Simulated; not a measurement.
Structures of equal composition on the (0001) surface of hcp Ru: a layer of Zn in place of the second plane; a layer of Zn in place of the third plane. The slabs share one bottom face, and each structure is named by its start. These are constructed structures in small cells; real faces may alloy, dewet or reconstruct in larger ones, and not all known structures of the face are among them. Slabs of about 11 Å, Fermi-Dirac smearing of 0.1 eV. Bottom of the slabs: a bare face, its two planes held. Relaxed from the named starts with such symmetry as they have, on meshes of like density; energies extrapolated to zero smearing; spin only where a row says so; no spin-orbit coupling, no U. Brackets mark spin-polarised runs, whose order is one that fits the cell.

All values below come from PBE (plane waves to 420 eV, PAW).

Task: Rank these by energy per 1x1 cell (lowest first), as PBE gives it.

Result: a layer of Zn in place of the third plane (0.000 eV), a layer of Zn in place of the second plane (0.196 eV)
